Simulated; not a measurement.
Start from GaSe in the beta-GaS type structure (space group P6_3/mmc, No. 194; a = 3.769 Å, c = 15.964 Å; layered, stacked along the Cartesian z axis).

All numbers come from PBE-D3(BJ), PAW, 420 eV (scalar-relativistic without spin-orbit coupling), earlier PAW set.

Base values:

```
Item                           Result
----------------------------  -------
In-plane lattice parameter a  3.769 Å
Band gap                      0.87 eV
```

Now apply this change: a free-standing slab of 1 layer (4 atoms, 4 a layer) is cut normal to the stacking axis, with 15 Å of vacuum and the in-plane cell relaxed.

**Question.** How does this affect the in-plane lattice parameter a?

**Answer.** The in-plane lattice parameter a stays essentially unchanged (3.769 Å against 3.770 Å).

**Question.** How does this affect the band gap?

**Answer.** The band gap rises by 1.188 eV, from 0.87 eV to 2.05 eV.

**Question.** What happens to the electron mass?

**Answer.** The electron mass (in plane) is 0.15 mₑ (at Γ).

Effective masses come from finite differences of ±0.01 Å⁻¹. No phonon test of stability was made.
